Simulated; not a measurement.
Short convergence ladders for Ca (Cmce, 4 atoms in the cell)

```yaml
crystal:
  lattice:
    - [3.44565, -3.65114, 0.00000]
    - [3.44565, 3.65114, 0.00000]
    - [0.00000, 0.00000, 6.97407]
  atoms:
    - { symbol: Ca, position: [0.16179, 0.83821, 0.19651] }
    - { symbol: Ca, position: [0.83821, 0.16179, 0.80349] }
    - { symbol: Ca, position: [0.33821, 0.66179, 0.69651] }
    - { symbol: Ca, position: [0.66179, 0.33821, 0.30349] }
```

Base method: LDA (PW92), default PAW files made with PBE (plane waves).

Base settings: basis.ecutwfc = 420 eV; kpoints.mp_grid.grid = 7 7 5; hamiltonian.xc = lda; hamiltonian.pseudopotentials = {kind: paw} (the program's default PAW files); scf.occupations.method = fermi_dirac; scf.occupations.width = 0.1 eV.

Core times come from one kind of shared machine, to one figure; runs under 30 s give none.

**Zone-centre phonons against the cutoff**

In this ladder: phonons.method = dfpt.

The mesh stays at the base's, so the ladder's end is converged at best in this setting alone.

Frequencies are those of the unrelaxed cell. Negative values stand for imaginary frequencies: at this cell and level the Cmce structure is unstable against moving its atoms.

Only quantities that move along the ladder and can be compared are tabulated.

| basis.ecutwfc | highest zone-centre frequency (cm⁻¹) | lowest optical frequency (cm⁻¹) | core time / last (rough) |
|---|---|---|---|
| 210 eV | 183.3 | -50.7 | 0.2 |
| 250 eV | 170.8 | -61.7 | 0.3 |
| 295 eV | 171.8 | -55.7 | 0.3 |
| 420 eV | 171.9 | -55.8 | 0.5 |
| 630 eV | 171.9 | -55.8 | 1 |

Coarsest basis.ecutwfc that holds the highest zone-centre frequency within 2 cm⁻¹ of the last step, with all finer ones: 250 eV, at about 0.3 of the last step's time; the step before is off by 11 cm⁻¹.

Coarsest basis.ecutwfc that holds the lowest optical frequency within 1 cm⁻¹ of the last step, with all finer ones: 295 eV, at about 0.3 of the last step's time; the step before is off by 5.8 cm⁻¹.

**The force threshold of a relaxation**

On the same Ca cell with one atom moved by 0.15 angstrom, which lowers the symmetry to Cm. The undistorted structure is unstable (imaginary mode above), so a relaxation can leave it for a lower one. The loosest threshold stops before most of that fall in energy, so its large energy difference is no measure of the error near a minimum.

In this ladder: relax = atoms.

The mesh stays at the base's, so the ladder's end is converged at best in this setting alone.

Only quantities that move along the ladder and can be compared are tabulated.

| relax.f_tol | free energy less the last step's (meV/atom) | largest force left (eV/Å) | relaxation steps | core time / last (rough) |
|---|---|---|---|---|
| 0.2 eV/Å | 91.35 | 0.1308 | 2 | 0.3 |
| 0.05 eV/Å | 0.01 | 0.0058 | 8 | 0.9 |
| 0.02 eV/Å | 0.04 | 0.0096 | 9 | 1 |
| 0.001 eV/Å | 0.00 | 0.0006 | 10 | 1 |

Coarsest relax.f_tol that holds the largest force left within 0.02 eV/Å of the last step, with all finer ones: 0.05 eV/Å; the step before is off by 0.13 eV/Å.

Coarsest relax.f_tol that holds the free energy within 0.1 meV/atom of the last step, with all finer ones: 0.05 eV/Å; the step before is off by 91 meV/atom.

On the base run: the starting cell comes from a database of computed structures (which also holds hypothetical and non-ambient phases and stackings), without a prior relaxation at this level. Its lattice was rescaled by up to half a per cent.

Keys are those of the program.
